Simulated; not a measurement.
**Effect of biaxial strain −4.52 %, plane normal [001], relaxed out of plane on TaCo3**

Consider TaCo₃ in the Cu3Au type structure (space group Pm-3m, No. 221; a = 3.5906 Å; not spin-polarised; relaxed with 0.1 eV smearing). Axes: x, y, z lie along the cube axes.

One thing is altered: compressive biaxial strain of 4.52 % in the plane normal to [001], as in epitaxy on a mismatched substrate; the out-of-plane cell vector and the atoms relax.

The values are results of Kohn–Sham DFT with the PBEsol functional, run with PAW and 420 eV plane waves, spin-orbit coupling left out, not measurements. k-mesh 16×16×16 (Γ-centred); smearing 0.1 eV (Fermi–Dirac).

| quantity | base | changed | shift |
|---|---|---|---|
| space group | Pm-3m (No. 221) | P4/mmm (No. 123) | – |
| shortest interatomic distance | 2.539 Å | 2.424 Å | -0.115 Å |
| energy relative to the base (free energy F) | 0 meV/atom | +70 meV/atom | +70 meV/atom |
| pressure (mean of the normal stresses, compression positive) | 0.0 GPa | 15.3 GPa | +15.3 GPa |
| band gap | zero | zero | – |
| out-of-plane strain | – | +4.68 % | – |
| ratio −ε⊥/ε∥ | – | 1.04 | – |
| mean in-plane stress (compression positive) | – | +23.0 GPa | – |

Cost of the whole job for the changed cell (relaxation, final SCF and bands): about 5 core-minutes (a rough figure).

Stability against distortions was not tested. Starting moments died away, wholly or in part, for the base; another magnetic solution may exist. All final runs are without spin polarisation.
